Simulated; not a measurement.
BAs (R3m), PBE with spin-orbit coupling, rigid bands run with an electronic-structure code: Condition of this run: uniaxial stress along [111] of -3.2 GPa (compression positive) (the target of the relaxation). band gap 1.09 eV, N_c = 3.72e19 cm⁻³ and N_v = 6.22e18 cm⁻³ at 300 K, conductivity masses of 0.310 mₑ (electrons) and 0.348 mₑ (holes). Take k_BT = 0.02585 eV.

Question: What built-in voltage has an abrupt junction with N_A = 1e17 and N_D = 1e18 cm⁻³, all dopants ionised?

Answer: V_bi = E_g/e − (k_BT/e) ln(N_c N_v/(N_A N_D)) = 1.09 − 0.02585 × 7.75 = 0.89 V. It follows the computed gap one for one.

Question: A film of it is 5 nm thick. Estimate the confinement energies in an infinite well.

Answer: ħ²π²/(2m t²) = 0.376 eV·nm²/(m/mₑ × t²) gives 48.5 meV for electrons and 43.2 meV for holes, so the gap would widen to about 1.18 eV. Finite barriers and nonparabolic bands lower this, and with several valleys or bands the heaviest mass along the normal sets the lowest level, not this average.

Question: What thermal injection velocity √(2k_BT/πm) limits a ballistic channel?

Answer: 9.66e6 cm/s for electrons and 9.12e6 cm/s for holes, a ratio of √(m_h/m_e) = 1.06, for dilute carriers.

Rigid, parabolic bands with the computed gap; masses take one relaxation time for all states. Geometry: cell and atoms relaxed with PBEsol.
